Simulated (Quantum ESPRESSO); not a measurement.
Density of states of Hf3N4 (I-43d, 14 atoms in the cell).

```yaml
crystal:
  lattice:
    - [-3.41664, 3.41664, 3.41664]
    - [3.41664, -3.41664, 3.41664]
    - [3.41664, 3.41664, -3.41664]
  atoms:
    - { symbol: Hf, position: [0.87500, 0.25000, 0.12500] }
    - { symbol: Hf, position: [0.75000, 0.37500, 0.62500] }
    - { symbol: Hf, position: [0.62500, 0.75000, 0.37500] }
    - { symbol: Hf, position: [0.25000, 0.12500, 0.87500] }
    - { symbol: Hf, position: [0.12500, 0.87500, 0.25000] }
    - { symbol: Hf, position: [0.37500, 0.62500, 0.75000] }
    - { symbol: N, position: [0.50000, 0.00000, 0.63366] }
    - { symbol: N, position: [0.00000, 0.13366, 0.50000] }
    - { symbol: N, position: [0.86634, 0.86634, 0.86634] }
    - { symbol: N, position: [0.13366, 0.50000, 0.00000] }
    - { symbol: N, position: [0.00000, 0.63366, 0.50000] }
    - { symbol: N, position: [0.50000, 0.00000, 0.13366] }
    - { symbol: N, position: [0.63366, 0.50000, 0.00000] }
    - { symbol: N, position: [0.36634, 0.36634, 0.36634] }
```

Method of the run: PBE, GBRV 1.5 ultrasoft (PBE) pseudopotentials (plane waves; Quantum ESPRESSO).

SCF settings: ecutwfc = 40 Ry; ecutrho = 320 Ry; occupations = smearing; smearing = gaussian; degauss = 0.00147 Ry; potentials = {Hf: hf_pbe_v1.uspp.F.UPF, N: n_pbe_v1.2.uspp.F.UPF}; K_POINTS = automatic 5 5 5 0 0 0; conv_thr = 1e-09 Ry. Keys of the DOS step: nscf.calculation = nscf; nscf.verbosity = high; nscf.occupations = tetrahedra_opt; nscf.nbnd = 69; nscf.startingwfc = random; nscf.diago_thr_init = 1e-06; nscf.diagonalization = cg; nscf.K_POINTS = automatic 10 10 10 0 0 0; dos.x.fildos = dos.dat; dos.x.Emin = -15 eV; dos.x.Emax = 30 eV; dos.x.DeltaE = 0.1 eV.

The starting cell comes from a database of computed structures (which also holds hypothetical and non-ambient phases and stackings), without a prior relaxation at this level. Its lattice was rescaled by a random factor within 2.5 % of one. Spin-orbit coupling is off.

Total DOS (both spins), as means of the tabulated values in each energy bin; the zero is the program's Fermi level or highest filled level, and the curve is cut to this window:

```
E (eV) | states/eV/cell
    -7.75 |  0.00
    -7.25 |  0.00
    -6.75 |  0.00
    -6.25 | #### 2.17
    -5.75 | ########### 5.30
    -5.25 | ############## 6.82
    -4.75 | ############## 6.86
    -4.25 | ####################### 11.2
    -3.75 | ################### 9.15
    -3.25 | ######### 4.51
    -2.75 | ######################### 12.2
    -2.25 | ############################## 14.7
    -1.75 | #################### 9.85
    -1.25 | ############## 7.04
    -0.75 | ############## 6.76
    -0.25 | ### 1.25
     0.25 |  0.00
     0.75 |  0.00
     1.25 | # 0.39
     1.75 | #### 2.04
     2.25 | ################## 8.72
     2.75 | ############### 7.17
```

The gap on the 10 × 10 × 10 mesh of the DOS step is 1.09 eV.
